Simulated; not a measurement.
**Hypothetical fluorite HfGe2: 5 layers**

The reference is HfGe$_{2}$ in the fluorite structure (space group Fm-3m, No. 225; a = 6.356 Å; a hypothetical phase, not in the database extracts checked). Axes: x, y, z lie along the cube axes.

Perturbation: a free-standing slab of 5 layers (15 atoms, 3 a layer) is cut normal to [111], with 15 Å of vacuum and the in-plane cell held at bulk.

Method: PBEsol (PAW; 420 eV plane waves; scalar-relativistic without spin-orbit coupling). Γ-centred 12×12×1 mesh, Fermi–Dirac width 0.05 eV, for the changed cell.

```tsv
quantity	base	changed	shift
layer's space group (with vacuum)	–	P-3m1 (No. 164)	–
shortest interatomic distance	5.201 bohr	5.057 bohr	-0.144 bohr
band gap	zero	zero	–
excess energy per area of both faces (slab less bulk energy over the cell's area: twice a surface energy) (uncertain by up to 0.1 J/m²)	–	1.4 J/m²	–
thickness between the outermost nuclei	–	16.50 Å	–
change of the spacing d12 from its bulk value of 0.917 Å	–	-27.8 %	–
```

The excess energy carries the mismatch between the slab's and the bulk's meshes. Spin-orbit coupling, missing from the scalar runs, can matter with Hf. No phonon test of stability was made. All final runs are without spin polarisation. The bulk's filled and empty bands overlap by about 1.1 eV, so it is a clear metal at this level.
